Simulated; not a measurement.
Structure of amorphous Al54O85 on silicon (001) (periodic cell): The first 72 atoms are the crystal; the cell repeats, so the film has two interfaces. The lateral cell is the crystal's; the film's thickness and make-up were set by hand, and it can trade atoms with the crystal's faces.

The film was packed at random, melted and quenched on the CHGNet potential while the crystal's atoms were held, annealed with the faces free, and all was then relaxed with DFT. O atoms were pushed apart under 1.9 Å during the dynamics, to hinder bonds among them. The hot cell started wider than the set density and was brought back towards it in steps. It is the lowest in DFT energy of 8 quenches. It is a model cell: composition and starting density were chosen by hand. No dispersion term was used.

```
Al54O85Si72
1.0
   11.60362     0.00000     0.00000
    0.00000    11.60362     0.00000
    0.00000     0.00000    23.33455
Si Al O
72 54 85
Direct
  0.01605   0.08793   0.03488
  0.99156   0.50430   0.00760
  0.02295   0.88200   0.02616
  0.32858   0.20565   0.01735
  0.31919   0.42387   0.01776
  0.35257   0.85606   0.00746
  0.67399   0.20828   0.01496
  0.64522   0.49375   0.01898
  0.66611   0.86921   0.02191
  0.17789   0.15999   0.08256
  0.15368   0.47185   0.06849
  0.19098   0.82672   0.07311
  0.50283   0.17723   0.07058
  0.48136   0.49531   0.07484
  0.50061   0.84702   0.07833
  0.84222   0.16334   0.07176
  0.82570   0.49881   0.06685
  0.84286   0.82665   0.06773
  0.18510   0.98808   0.13549
  0.16124   0.32514   0.13772
  0.17428   0.65026   0.12317
  0.50802   0.01309   0.13410
  0.50375   0.33457   0.13423
  0.50182   0.66762   0.12892
  0.83361   0.99389   0.12987
  0.83752   0.33228   0.12810
  0.83675   0.66174   0.12627
  0.00636   0.99563   0.18646
  0.99366   0.32986   0.19173
  0.00545   0.66111   0.18175
  0.34581   0.00288   0.19347
  0.33543   0.33042   0.19102
  0.33575   0.66106   0.18543
  0.67206   0.99519   0.19249
  0.67239   0.32823   0.18953
  0.67144   0.66147   0.18624
  0.99565   0.16127   0.24742
  0.99900   0.50110   0.24389
  0.99808   0.82485   0.24160
  0.33447   0.16740   0.25104
  0.34084   0.49870   0.24638
  0.33653   0.82793   0.24217
  0.66771   0.16236   0.25047
  0.67690   0.49670   0.24593
  0.66592   0.82284   0.24792
  0.16359   0.17521   0.30467
  0.16711   0.49774   0.29866
  0.16807   0.82873   0.29665
  0.49935   0.15373   0.30996
  0.51034   0.49388   0.30345
  0.49312   0.81539   0.30378
  0.83326   0.16137   0.30878
  0.84107   0.49520   0.30697
  0.83670   0.83045   0.30370
  0.16337   0.99908   0.35159
  0.17568   0.34415   0.36347
  0.17952   0.66113   0.35589
  0.49046   0.97630   0.36430
  0.50568   0.32817   0.36119
  0.49955   0.65431   0.36667
  0.82369   0.00135   0.36931
  0.85333   0.32304   0.36862
  0.83589   0.66404   0.36182
  0.00214   0.97700   0.41137
  0.01862   0.34166   0.42852
  0.01181   0.70215   0.40763
  0.31390   0.96349   0.41474
  0.34438   0.37129   0.41937
  0.33230   0.58126   0.41543
  0.65418   0.92797   0.41761
  0.67607   0.34001   0.41504
  0.66754   0.72056   0.41070
  0.20818   0.24753   0.86496
  0.13611   0.56712   0.64001
  0.39920   0.30361   0.52348
  0.94595   0.98583   0.54533
  0.09267   0.08478   0.65685
  0.88977   0.63476   0.83909
  0.55179   0.00219   0.70964
  0.28339   0.17621   0.74044
  0.19936   0.74905   0.49252
  0.69456   0.54524   0.52235
  0.57717   0.51887   0.72769
  0.17145   0.72917   0.73738
  0.17334   0.11613   0.48463
  0.28764   0.92808   0.69442
  0.00710   0.15290   0.78937
  0.06513   0.04384   0.92948
  0.53930   0.14918   0.60843
  0.52940   0.68596   0.93590
  0.82462   0.28675   0.80747
  0.79509   0.29287   0.58282
  0.25847   0.24862   0.61592
  0.33609   0.05064   0.93328
  0.66705   0.95998   0.51972
  0.37230   0.43146   0.72435
  0.24048   0.51332   0.54502
  0.00984   0.38521   0.88162
  0.72198   0.04769   0.81070
  0.97632   0.87064   0.80707
  0.08778   0.81971   0.61736
  0.04186   0.21894   0.55603
  0.09954   0.27422   0.98907
  0.57352   0.90799   0.89540
  0.01221   0.51307   0.76040
  0.66391   0.32051   0.90940
  0.79053   0.38462   0.70322
  0.63391   0.68597   0.82066
  0.47325   0.46825   0.84616
  0.97863   0.56537   0.51756
  0.77702   0.04478   0.93617
  0.73272   0.85829   0.72153
  0.31671   0.58912   0.94887
  0.18679   0.97026   0.81539
  0.82395   0.15732   0.46876
  0.61233   0.32784   0.52300
  0.56913   0.23939   0.74993
  0.43769   0.62110   0.61741
  0.81701   0.75820   0.58546
  0.54880   0.72955   0.52430
  0.53333   0.89066   0.61490
  0.47238   0.17068   0.85001
  0.21602   0.53242   0.83729
  0.06718   0.71974   0.92131
  0.01013   0.32194   0.68083
  0.79099   0.64706   0.71293
  0.60569   0.82153   0.95901
  0.43565   0.56791   0.89967
  0.63634   0.95486   0.76752
  0.55568   0.58688   0.56362
  0.80764   0.02685   0.52129
  0.18872   0.15341   0.55652
  0.70760   0.97324   0.87714
  0.29869   0.78121   0.71114
  0.51593   0.37899   0.73204
  0.12439   0.83354   0.78734
  0.91692   0.38622   0.74676
  0.02029   0.17433   0.71152
  0.69354   0.17954   0.94159
  0.77634   0.36298   0.86708
  0.97831   0.44823   0.47112
  0.99551   0.08291   0.59766
  0.70318   0.99932   0.99844
  0.84519   0.62093   0.54903
  0.13509   0.93452   0.66302
  0.15065   0.59245   0.77432
  0.28354   0.61125   0.48882
  0.04215   0.01738   0.48359
  0.28209   0.00980   0.76033
  0.72451   0.41812   0.56098
  0.71766   0.51718   0.69550
  0.38797   0.72194   0.97135
  0.84223   0.13263   0.79295
  0.94646   0.84820   0.58072
  0.67386   0.72023   0.74811
  0.43127   0.95728   0.66828
  0.28846   0.32338   0.69434
  0.61411   0.15930   0.81624
  0.85506   0.88338   0.76454
  0.55776   0.01408   0.56993
  0.42172   0.19380   0.77565
  0.65099   0.44574   0.46297
  0.05639   0.66997   0.47654
  0.03716   0.01306   0.81644
  0.00164   0.61841   0.96586
  0.09411   0.28954   0.61957
  0.97494   0.75502   0.86054
  0.80753   0.75098   0.66130
  0.17802   0.79295   0.56160
  0.56862   0.55149   0.80165
  0.64536   0.91481   0.66568
  0.40603   0.21117   0.59080
  0.09006   0.70137   0.66933
  0.66075   0.22289   0.58361
  0.54024   0.76953   0.86366
  0.45254   0.55878   0.68783
  0.67074   0.67115   0.47938
  0.47192   0.02403   0.89081
  0.75268   0.65273   0.85976
  0.09031   0.53483   0.56878
  0.24012   0.12561   0.66909
  0.56714   0.14621   0.68645
  0.33993   0.19099   0.88620
  0.07059   0.46947   0.68969
  0.86684   0.32611   0.64618
  0.68251   0.82347   0.56080
  0.89296   0.23894   0.53313
  0.17324   0.19504   0.79546
  0.91732   0.04011   0.91629
  0.20691   0.99600   0.89100
  0.62618   0.58539   0.96665
  0.28091   0.37233   0.55983
  0.08093   0.24436   0.47544
  0.28619   0.57593   0.61286
  0.71425   0.30131   0.74991
  0.27291   0.84388   0.44778
  0.20062   0.63508   0.89750
  0.97370   0.27391   0.83424
  0.30571   0.07586   0.45880
  0.46150   0.76597   0.59526
  0.68327   0.23324   0.46800
  0.99652   0.83878   0.42546
  0.99603   0.38964   0.95825
  0.34458   0.47146   0.80037
  0.90617   0.62635   0.75931
  0.16811   0.39793   0.86663
  0.10977   0.20070   0.91865
  0.98282   0.51269   0.84137
  0.65584   0.35718   0.98648
  0.06118   0.85832   0.95554
  0.52701   0.33357   0.87271
```

The numbers are results of PBE, scalar-relativistic without spin-orbit coupling (plane waves to 420 eV, PAW), not measurements. Sampling: a 2×2×1 Γ-centred mesh; Fermi-Dirac width 0.05 eV; no spin polarisation. On the 2D mesh stress components reach 0.7 GPa and force components 0.25 eV/Å. The crystal spans z = 0.2 to 10.0 Å (c = 23.3 Å).

The quench (nominally 670 K/ps over its main leg) was far faster than any real one, so the model tends to hold more defects than a real film. Values belong to this one cell and scatter from quench to quench.

log10 of the states by slice (weights in the atoms' Voronoi cells, binned by the atoms' height, so slices without atoms are blank; states per eV and 1 Å slice, plus 0.01; Gaussian width 0.15 eV), x = z in Å, y = E - EF in eV:

```
|88878887887787677777777|
|88879987887676677766677|
|88879987887676576666677|
|88878877886676676666677|
|88778877886676566656677|
|88778877886675566555667|
|88778877886665565555567|
|88767776886565555555566|
|77667766775564555545566|
|66556655664453444434454|
|44445544555453333322234|
|55445554666574332111136|
|55444444556463221001136|
|54434443444231000000134|
|76556655664252000011254|
|77667765775374110012465|
|88668866875464100012465|
|88778876875553000012465|
|88778887886553010012466|
|88778877886553110012466|
|88878887886553110012466|
|88878987986563110122466|
|89879988987563110123466|
|88878877887564224233476|
|88878877887575358457587|
|78778877888697568679687|
|78779877888798688889888|
|78778877889798797989888|
|78778877889798798999878|
|77667766789798898989979|
|77667766789899898999989|
|77666766789899898999989|
|77667766789899898999989|
|77667766789899898999989|
|77667766788899898999989|
```
Scale: ten equal steps from -1.902 (start of '0') to 1.101 (end of '9'), in the order '0123456789'; x runs from 0.507 to 22.8, y from -6.00 (bottom) to 2.50 (top).

The cell's highest filled and lowest empty level lie 0.2 eV apart, inside the crystal's spacing of 0.9 eV, so interface or film states lie in it; no band offsets are read from this model.
